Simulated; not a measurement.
A frame of ab initio MD of a melt of Si28O56 on silicon (001) on one leg of its quench (2574 K at the leg's start), 840 fs into this leg, kinetic temperature 2245 K, at a set volume with crystal atoms held. The leg lasts 0.8 ps and starts with fresh velocities, so the frame isn't in equilibrium. It is a model cell: composition and starting density were chosen by hand.

```yaml
crystal:
  lattice:
    - [10.94000, 0.00000, 0.00000]
    - [0.00000, 10.94000, 0.00000]
    - [0.00000, 0.00000, 22.70505]
  atoms:
    - { symbol: Si, position: [0.12495, 0.12495, 0.01321] }
    - { symbol: Si, position: [0.37495, 0.37495, 0.01321] }
    - { symbol: Si, position: [0.12495, 0.62495, 0.01321] }
    - { symbol: Si, position: [0.37495, 0.87495, 0.01321] }
    - { symbol: Si, position: [0.62495, 0.12495, 0.01321] }
    - { symbol: Si, position: [0.87495, 0.37495, 0.01321] }
    - { symbol: Si, position: [0.62495, 0.62495, 0.01321] }
    - { symbol: Si, position: [0.87495, 0.87495, 0.01321] }
    - { symbol: Si, position: [0.00000, 0.25000, 0.07342] }
    - { symbol: Si, position: [0.25000, 0.00000, 0.07342] }
    - { symbol: Si, position: [0.00000, 0.75000, 0.07342] }
    - { symbol: Si, position: [0.25000, 0.50000, 0.07342] }
    - { symbol: Si, position: [0.50000, 0.25000, 0.07342] }
    - { symbol: Si, position: [0.75000, 0.00000, 0.07342] }
    - { symbol: Si, position: [0.50000, 0.75000, 0.07342] }
    - { symbol: Si, position: [0.75000, 0.50000, 0.07342] }
    - { symbol: Si, position: [0.12495, 0.37495, 0.13367] }
    - { symbol: Si, position: [0.37495, 0.12495, 0.13367] }
    - { symbol: Si, position: [0.12495, 0.87495, 0.13367] }
    - { symbol: Si, position: [0.37495, 0.62495, 0.13367] }
    - { symbol: Si, position: [0.62495, 0.37495, 0.13367] }
    - { symbol: Si, position: [0.87495, 0.12495, 0.13367] }
    - { symbol: Si, position: [0.62495, 0.87495, 0.13367] }
    - { symbol: Si, position: [0.87495, 0.62495, 0.13367] }
    - { symbol: Si, position: [0.00000, 0.00000, 0.19388] }
    - { symbol: Si, position: [0.25000, 0.25000, 0.19388] }
    - { symbol: Si, position: [0.00000, 0.50000, 0.19388] }
    - { symbol: Si, position: [0.25000, 0.75000, 0.19388] }
    - { symbol: Si, position: [0.50000, 0.00000, 0.19388] }
    - { symbol: Si, position: [0.75000, 0.25000, 0.19388] }
    - { symbol: Si, position: [0.50000, 0.50000, 0.19388] }
    - { symbol: Si, position: [0.75000, 0.75000, 0.19388] }
    - { symbol: Si, position: [0.12495, 0.12495, 0.25413] }
    - { symbol: Si, position: [0.37495, 0.37495, 0.25413] }
    - { symbol: Si, position: [0.12495, 0.62495, 0.25413] }
    - { symbol: Si, position: [0.37495, 0.87495, 0.25413] }
    - { symbol: Si, position: [0.62495, 0.12495, 0.25413] }
    - { symbol: Si, position: [0.87495, 0.37495, 0.25413] }
    - { symbol: Si, position: [0.62495, 0.62495, 0.25413] }
    - { symbol: Si, position: [0.87495, 0.87495, 0.25413] }
    - { symbol: Si, position: [0.00000, 0.25000, 0.31434] }
    - { symbol: Si, position: [0.25000, 0.00000, 0.31434] }
    - { symbol: Si, position: [0.00000, 0.75000, 0.31434] }
    - { symbol: Si, position: [0.25000, 0.50000, 0.31434] }
    - { symbol: Si, position: [0.50000, 0.25000, 0.31434] }
    - { symbol: Si, position: [0.75000, 0.00000, 0.31434] }
    - { symbol: Si, position: [0.50000, 0.75000, 0.31434] }
    - { symbol: Si, position: [0.75000, 0.50000, 0.31434] }
    - { symbol: Si, position: [0.12495, 0.37495, 0.37459] }
    - { symbol: Si, position: [0.37495, 0.12495, 0.37459] }
    - { symbol: Si, position: [0.12495, 0.87495, 0.37459] }
    - { symbol: Si, position: [0.37495, 0.62495, 0.37459] }
    - { symbol: Si, position: [0.62495, 0.37495, 0.37459] }
    - { symbol: Si, position: [0.87495, 0.12495, 0.37459] }
    - { symbol: Si, position: [0.62495, 0.87495, 0.37459] }
    - { symbol: Si, position: [0.87495, 0.62495, 0.37459] }
    - { symbol: Si, position: [0.00000, 0.00000, 0.43479] }
    - { symbol: Si, position: [0.25000, 0.25000, 0.43479] }
    - { symbol: Si, position: [0.00000, 0.50000, 0.43479] }
    - { symbol: Si, position: [0.25000, 0.75000, 0.43479] }
    - { symbol: Si, position: [0.50000, 0.00000, 0.43479] }
    - { symbol: Si, position: [0.75000, 0.25000, 0.43479] }
    - { symbol: Si, position: [0.50000, 0.50000, 0.43479] }
    - { symbol: Si, position: [0.75000, 0.75000, 0.43479] }
    - { symbol: Si, position: [0.91641, 0.02094, 0.86125] }
    - { symbol: Si, position: [0.19988, 0.37777, 0.80872] }
    - { symbol: Si, position: [0.52475, 0.51416, 0.92874] }
    - { symbol: Si, position: [0.37753, 0.58296, 0.81000] }
    - { symbol: Si, position: [0.53208, 0.91271, 0.93910] }
    - { symbol: Si, position: [0.78875, 0.54932, 0.70644] }
    - { symbol: Si, position: [0.03859, 0.58022, 0.75277] }
    - { symbol: Si, position: [0.32769, 0.18852, 0.70924] }
    - { symbol: Si, position: [0.98848, 0.77701, 0.91833] }
    - { symbol: Si, position: [0.48824, 0.58024, 0.70941] }
    - { symbol: Si, position: [0.62125, 0.16191, 0.52030] }
    - { symbol: Si, position: [0.21450, 0.82599, 0.79483] }
    - { symbol: Si, position: [0.49110, 0.68858, 0.50025] }
    - { symbol: Si, position: [0.64274, 0.08431, 0.83467] }
    - { symbol: Si, position: [0.75114, 0.73836, 0.96095] }
    - { symbol: Si, position: [0.37740, 0.54690, 0.57767] }
    - { symbol: Si, position: [0.82569, 0.83838, 0.65364] }
    - { symbol: Si, position: [0.10143, 0.62074, 0.53442] }
    - { symbol: Si, position: [0.01509, 0.20492, 0.89675] }
    - { symbol: Si, position: [0.88351, 0.10055, 0.70484] }
    - { symbol: Si, position: [0.54765, 0.84303, 0.63278] }
    - { symbol: Si, position: [0.46052, 0.32611, 0.52272] }
    - { symbol: Si, position: [0.08452, 0.22638, 0.63716] }
    - { symbol: Si, position: [0.49726, 0.06068, 0.70604] }
    - { symbol: Si, position: [0.95917, 0.02842, 0.56818] }
    - { symbol: Si, position: [0.72066, 0.16188, 0.61309] }
    - { symbol: Si, position: [0.00622, 0.50392, 0.62961] }
    - { symbol: Si, position: [0.71835, 0.28426, 0.91335] }
    - { symbol: O, position: [0.10540, 0.69442, 0.94118] }
    - { symbol: O, position: [0.72139, 0.14234, 0.69878] }
    - { symbol: O, position: [0.11531, 0.48216, 0.78209] }
    - { symbol: O, position: [0.07105, 0.50190, 0.49866] }
    - { symbol: O, position: [0.64027, 0.80074, 0.91890] }
    - { symbol: O, position: [0.89587, 0.56014, 0.77358] }
    - { symbol: O, position: [0.77467, 0.99658, 0.85479] }
    - { symbol: O, position: [0.99728, 0.00277, 0.50417] }
    - { symbol: O, position: [0.26098, 0.25571, 0.76023] }
    - { symbol: O, position: [0.85439, 0.96301, 0.69095] }
    - { symbol: O, position: [0.86208, 0.70480, 0.90598] }
    - { symbol: O, position: [0.66839, 0.66348, 0.48792] }
    - { symbol: O, position: [0.36072, 0.38575, 0.57090] }
    - { symbol: O, position: [0.86504, 0.43738, 0.44692] }
    - { symbol: O, position: [0.70200, 0.85675, 0.61734] }
    - { symbol: O, position: [0.83598, 0.70363, 0.68361] }
    - { symbol: O, position: [0.47580, 0.74929, 0.68933] }
    - { symbol: O, position: [0.44928, 0.53761, 0.64418] }
    - { symbol: O, position: [0.10096, 0.11409, 0.93631] }
    - { symbol: O, position: [0.47816, 0.21407, 0.69077] }
    - { symbol: O, position: [0.65227, 0.42519, 0.91268] }
    - { symbol: O, position: [0.06064, 0.13631, 0.58422] }
    - { symbol: O, position: [0.52750, 0.01491, 0.99003] }
    - { symbol: O, position: [0.06435, 0.38388, 0.60942] }
    - { symbol: O, position: [0.58332, 0.07547, 0.76173] }
    - { symbol: O, position: [0.63711, 0.54226, 0.70242] }
    - { symbol: O, position: [0.31937, 0.72952, 0.82085] }
    - { symbol: O, position: [0.00644, 0.91836, 0.88045] }
    - { symbol: O, position: [0.88949, 0.28566, 0.90491] }
    - { symbol: O, position: [0.81845, 0.07476, 0.57881] }
    - { symbol: O, position: [0.09558, 0.71725, 0.77352] }
    - { symbol: O, position: [0.21494, 0.21752, 0.65785] }
    - { symbol: O, position: [0.65748, 0.21913, 0.86134] }
    - { symbol: O, position: [0.08768, 0.56529, 0.67679] }
    - { symbol: O, position: [0.01408, 0.45931, 0.99474] }
    - { symbol: O, position: [0.84177, 0.47690, 0.64511] }
    - { symbol: O, position: [0.50835, 0.80080, 0.56544] }
    - { symbol: O, position: [0.34600, 0.04683, 0.72365] }
    - { symbol: O, position: [0.32275, 0.45403, 0.82656] }
    - { symbol: O, position: [0.64525, 0.26039, 0.06827] }
    - { symbol: O, position: [0.37643, 0.80211, 0.48054] }
    - { symbol: O, position: [0.23232, 0.60675, 0.57927] }
    - { symbol: O, position: [0.71474, 0.20719, 0.96589] }
    - { symbol: O, position: [0.13785, 0.73616, 0.48158] }
    - { symbol: O, position: [0.25593, 0.26614, 0.00316] }
    - { symbol: O, position: [0.97574, 0.89273, 0.60448] }
    - { symbol: O, position: [0.91829, 0.10110, 0.78756] }
    - { symbol: O, position: [0.98624, 0.61147, 0.57947] }
    - { symbol: O, position: [0.50690, 0.27767, 0.14573] }
    - { symbol: O, position: [0.98036, 0.19955, 0.68668] }
    - { symbol: O, position: [0.37228, 0.26961, 0.47154] }
    - { symbol: O, position: [0.55926, 0.99139, 0.87363] }
    - { symbol: O, position: [0.40932, 0.41966, 0.95265] }
    - { symbol: O, position: [0.12358, 0.30342, 0.86718] }
    - { symbol: O, position: [0.52532, 0.97806, 0.64916] }
    - { symbol: O, position: [0.49329, 0.59119, 0.85892] }
```

Computed with PBE, scalar-relativistic without spin-orbit coupling (plane waves to 420 eV, PAW). Sampling: the zone centre alone; Fermi-Dirac width 0.1 eV; no spin polarisation. One k-point is coarse where levels lie close to the Fermi energy, as here: forces can move by some tenths of an eV/Å on a denser mesh.

**Question.** Predict the force on each atom.

**Answer.** 
```tsv
atom	Fx	Fy	Fz
Si1	2.35	2.71	-1.92
Si2	-4.73	-4.52	5.27
Si3	-2.54	-0.84	-1.48
Si4	-0.13	-1.15	-0.36
Si5	1.28	0.38	1.60
Si6	3.71	2.22	-0.13
Si7	-0.99	-1.69	0.03
Si8	0.76	-0.54	-0.28
Si9	-0.59	-0.46	-0.20
Si10	-0.02	-0.43	-0.64
Si11	-0.48	-0.02	0.26
Si12	0.80	0.13	-0.27
Si13	-4.50	-1.67	-2.08
Si14	0.45	0.27	0.00
Si15	-0.16	0.30	-0.11
Si16	-0.55	0.07	-0.18
Si17	-0.08	0.13	-0.17
Si18	-0.33	-0.57	-0.16
Si19	-0.04	-0.29	-0.10
Si20	-0.18	0.06	0.05
Si21	2.97	0.72	1.94
Si22	0.09	-0.11	0.06
Si23	0.11	-0.05	-0.01
Si24	0.25	0.07	0.09
Si25	-0.07	0.14	-0.04
Si26	-0.11	0.00	0.08
Si27	-0.18	-0.11	-0.01
Si28	0.15	0.03	-0.04
Si29	-0.09	-0.17	-0.03
Si30	0.60	0.36	0.31
Si31	-0.03	0.71	0.38
Si32	-0.04	0.03	0.01
Si33	-0.03	-0.09	-0.02
Si34	-0.15	0.09	-0.03
Si35	0.07	-0.02	-0.09
Si36	-0.17	-0.08	-0.01
Si37	0.05	0.12	0.02
Si38	0.05	-0.08	0.03
Si39	-0.02	0.03	-0.01
Si40	0.26	0.03	-0.11
Si41	0.24	0.04	0.16
Si42	0.09	0.19	-0.09
Si43	-0.32	0.01	0.04
Si44	0.07	-0.04	-0.12
Si45	0.00	-0.04	0.14
Si46	-0.11	-0.12	0.04
Si47	-0.08	0.13	0.04
Si48	0.18	-0.15	0.04
Si49	0.18	0.59	0.14
Si50	-0.76	-0.53	-0.42
Si51	0.48	0.35	0.12
Si52	-0.58	-1.02	-0.02
Si53	0.12	0.27	-0.06
Si54	0.07	-0.07	0.64
Si55	0.04	0.19	0.26
Si56	0.28	0.48	0.32
Si57	0.04	0.03	-2.64
Si58	-1.34	-1.70	-2.05
Si59	-1.67	-2.00	-0.67
Si60	2.13	1.30	0.55
Si61	0.45	0.47	0.56
Si62	0.23	1.32	0.85
Si63	-0.01	-0.10	1.04
Si64	-0.80	-1.04	1.17
Si65	0.11	5.67	-4.67
Si66	-0.32	-4.88	1.23
Si67	1.06	-0.08	-1.78
Si68	3.16	3.57	0.59
Si69	0.99	-1.90	-4.63
Si70	1.70	2.95	-1.82
Si71	-0.28	5.09	-3.30
Si72	-1.32	2.03	-2.58
Si73	-0.22	2.73	1.24
Si74	0.47	4.01	-1.46
Si75	-1.31	0.63	-1.36
Si76	-1.57	-1.60	-0.64
Si77	0.56	1.42	3.13
Si78	0.44	-4.35	-1.40
Si79	1.03	1.46	-1.88
Si80	-0.84	-0.39	0.59
Si81	3.16	0.36	-1.35
Si82	3.49	2.30	1.43
Si83	0.06	-0.04	-2.75
Si84	-3.59	-0.12	7.47
Si85	0.33	-6.52	-2.10
Si86	0.18	1.23	-0.49
Si87	-2.58	4.03	-2.00
Si88	-0.72	1.87	0.78
Si89	0.83	-2.47	4.19
Si90	-0.62	0.99	2.34
Si91	-5.10	1.43	-0.99
Si92	3.84	7.75	-4.06
O93	-0.01	-0.04	0.45
O94	3.83	1.25	-4.74
O95	2.07	-3.75	1.64
O96	0.79	-1.20	-2.21
O97	-1.13	1.57	1.59
O98	-2.41	-0.84	-3.33
O99	-3.15	0.64	-0.15
O100	0.28	-0.54	-2.19
O101	-1.89	4.23	4.57
O102	0.44	-2.29	0.38
O103	-0.89	-0.56	0.58
O104	-0.97	2.06	-1.49
O105	1.17	1.30	-0.72
O106	-0.56	-1.40	-0.40
O107	-0.80	-0.73	0.94
O108	-0.59	-0.20	0.59
O109	2.26	0.11	-0.73
O110	-1.65	-0.61	-1.10
O111	0.68	0.42	4.12
O112	-2.26	-0.93	-0.41
O113	-0.17	-0.96	0.46
O114	-1.04	-1.16	-1.06
O115	0.69	1.35	0.26
O116	1.08	-6.13	0.07
O117	1.26	-1.17	5.27
O118	1.72	-0.13	1.83
O119	0.26	-2.28	-0.75
O120	1.62	-5.61	1.03
O121	-2.61	1.19	0.84
O122	1.11	0.10	0.01
O123	0.28	-0.05	0.12
O124	5.18	-0.84	1.57
O125	-1.64	-1.40	-3.96
O126	-0.36	1.36	5.82
O127	-1.17	0.75	0.98
O128	1.81	0.54	2.62
O129	-0.01	-0.86	0.28
O130	1.21	-1.73	-0.17
O131	-1.49	-1.71	0.36
O132	2.90	0.74	-0.48
O133	-0.36	-1.59	-1.94
O134	-0.31	-0.46	-1.48
O135	-1.52	-5.26	6.78
O136	-1.61	-2.35	2.67
O137	0.41	-0.30	0.59
O138	-2.48	0.63	-0.01
O139	0.02	-0.74	-2.21
O140	0.23	0.99	-0.16
O141	-1.27	0.70	0.63
O142	0.61	0.92	-0.83
O143	0.35	-0.04	1.10
O144	-2.14	0.18	1.52
O145	2.81	2.99	-5.86
O146	0.63	0.62	-2.23
O147	-0.86	3.38	1.19
O148	0.06	-1.58	2.31
```
(forces in eV/Å)
